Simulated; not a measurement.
Base system: MoGe2 (space group I4/mmm, No. 139; a = 3.337 Å, c = 8.289 Å; a cell from a computed database, its experimental status unchecked).

(Cell as relaxed with PBE.)

Levels (PAW, earlier PAW set): PBE (420 eV, no spin-orbit coupling); r2SCAN (500 eV, no SOC).

Each level relaxes its own structure.

| base | PBE | r2SCAN |
|---|---|---|
| volume per atom | 15.38 Å³ | 15.04 Å³ |
| lattice parameter a | 6.305 bohr | 6.271 bohr |
| band gap | zero | zero |

Modification: a hydrostatic pressure of 4.2 GPa.

| quantity | PBE | r2SCAN |
|---|---|---|
| lattice parameter a | 6.254 bohr | 6.223 bohr |
| c/a ratio | 2.484 | 2.470 |

PBE's lattice parameter a lies 0.031 bohr above r2SCAN's (0.5 %); PBE's c/a ratio lies 0.014 above r2SCAN's. Neither level is exact; r2SCAN is the comparison here, not a measurement.

Load acts through the strain it causes; cell and atoms are relaxed under it. Stability against distortions was not tested. The final runs are not spin-polarised.
